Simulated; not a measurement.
Results of rVV10 (plane waves, PAW) for brucite Mg(OH)₂ (model structure).

Rigid layers of the crystal as relaxed at this level are moved apart or together:

```csv
run,k mesh,layer repeat (Å),energy against free layers (meV/Å²),gap on the mesh (eV)
1,12×12×8,4.47,-31.02,4.469
2,12×12×8,4.62,-33.56,4.260
3,12×12×8,4.77,-33.39,4.047
4,12×12×8,4.97,-30.82,3.770
5,12×12×6,5.27,-25.09,3.397
6,12×12×6,5.77,-15.95,2.939
7,12×12×6,6.77,-5.98,2.576
8,12×12×4,8.77,-1.18,2.782
```

The lowest energy of these points lies at a layer repeat of 4.62 Å.

A model structure was made by putting elements into a prototype or built by hand; here it ended with the formula and space group of a phase in our tables.
